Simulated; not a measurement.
Start of a relaxation of polar orthorhombic ZrO2 with two Al and one O vacancy, 48 sites, prepared with a machine-learned potential:

```
CELL_PARAMETERS angstrom
     10.64758     0.00000     0.00000
      0.00000    10.19590     0.00000
      0.00000     0.00000     5.12821
ATOMIC_POSITIONS crystal
  Al 0.25352 0.37347 0.29675
  Zr 0.26515 0.86594 0.27324
  Zr 0.76389 0.36739 0.24338
  Zr 0.76641 0.87399 0.25593
  Al 0.50232 0.35911 0.69167
  Zr 0.48392 0.87685 0.77257
  Zr 0.98370 0.36393 0.74752
  Zr 0.98879 0.86508 0.75713
  Zr 0.24072 0.14504 0.77713
  Zr 0.24271 0.61770 0.76275
  Zr 0.72702 0.13503 0.74452
  Zr 0.73468 0.62933 0.76661
  Zr 0.01830 0.13074 0.25931
  Zr 0.01998 0.63005 0.25910
  Zr 0.50159 0.14993 0.24883
  Zr 0.51981 0.64402 0.28758
  O  0.42887 0.97184 0.11927
  O  0.93115 0.46813 0.10291
  O  0.93291 0.96453 0.11298
  O  0.33491 0.46537 0.56049
  O  0.31465 0.96694 0.63009
  O  0.81660 0.46765 0.60427
  O  0.81800 0.96704 0.61433
  O  0.07149 0.03338 0.61503
  O  0.07402 0.52947 0.61135
  O  0.56993 0.02868 0.59438
  O  0.56523 0.52352 0.62529
  O  0.18430 0.02985 0.12040
  O  0.19472 0.51274 0.10984
  O  0.67758 0.04040 0.10248
  O  0.67061 0.53339 0.11987
  O  0.14498 0.27264 0.48735
  O  0.13988 0.76095 0.51791
  O  0.63099 0.27179 0.47784
  O  0.63669 0.76314 0.51740
  O  0.09725 0.25182 0.97959
  O  0.11895 0.76070 0.01387
  O  0.59178 0.28004 0.96741
  O  0.61543 0.77316 0.02373
  O  0.34352 0.26154 0.08710
  O  0.36969 0.71763 0.03842
  O  0.85301 0.23398 0.99737
  O  0.86451 0.73112 0.01184
  O  0.40186 0.22405 0.58100
  O  0.38913 0.73604 0.53583
  O  0.88380 0.23219 0.49777
  O  0.88879 0.73117 0.50860
```

All values below come from PBE (plane waves to 420 eV, PAW). Scalar-relativistic, without spin–orbit coupling. Its k-point mesh 2×2×4, Fermi–Dirac width 0.01 eV.

Held fixed: nothing of the cell; free forces relaxed under 0.03 eV/Å.

**Question.** What does it relax into, and how much energy is released?

**Answer.** The energy falls by 2.131 eV, and the end has space group P1.

```
CELL_PARAMETERS angstrom
     10.62701    -0.28805     0.06203
     -0.27583    10.27994    -0.21561
      0.02987    -0.10845     5.19325
ATOMIC_POSITIONS crystal
  Al 0.23960 0.40638 0.19258
  Zr 0.24426 0.91625 0.20851
  Zr 0.76364 0.33781 0.31987
  Zr 0.74087 0.83729 0.37445
  Al 0.50268 0.32163 0.85644
  Zr 0.50435 0.83636 0.88752
  Zr 0.98599 0.41008 0.77279
  Zr 0.00986 0.91367 0.71919
  Zr 0.25354 0.17777 0.68690
  Zr 0.22872 0.65723 0.72010
  Zr 0.74681 0.08847 0.84164
  Zr 0.72310 0.58306 0.91306
  Zr 0.02244 0.16124 0.19683
  Zr 0.00246 0.66139 0.24711
  Zr 0.51981 0.08937 0.35627
  Zr 0.50743 0.58483 0.43149
  O  0.41898 0.99475 0.04971
  O  0.89360 0.49975 0.09417
  O  0.91639 0.01042 0.01230
  O  0.32437 0.51414 0.42514
  O  0.33952 0.01710 0.50401
  O  0.80754 0.46947 0.63368
  O  0.84245 0.99097 0.55277
  O  0.09757 0.03440 0.45644
  O  0.06889 0.54542 0.54192
  O  0.59426 0.96012 0.60770
  O  0.55192 0.47925 0.74508
  O  0.16694 0.03633 0.95145
  O  0.15217 0.52322 0.01274
  O  0.66099 0.96587 0.10876
  O  0.64002 0.47639 0.21215
  O  0.18485 0.27563 0.39298
  O  0.15485 0.78513 0.47617
  O  0.68281 0.19967 0.53612
  O  0.65235 0.71176 0.64204
  O  0.10128 0.27227 0.91015
  O  0.08844 0.77909 0.97263
  O  0.59805 0.22143 0.05022
  O  0.58238 0.71519 0.14738
  O  0.34562 0.32249 0.98175
  O  0.32782 0.75758 0.03292
  O  0.85359 0.24673 0.00488
  O  0.83126 0.73591 0.08004
  O  0.44065 0.23671 0.57356
  O  0.40819 0.73491 0.59152
  O  0.93639 0.27761 0.47059
  O  0.90808 0.75999 0.53434
```
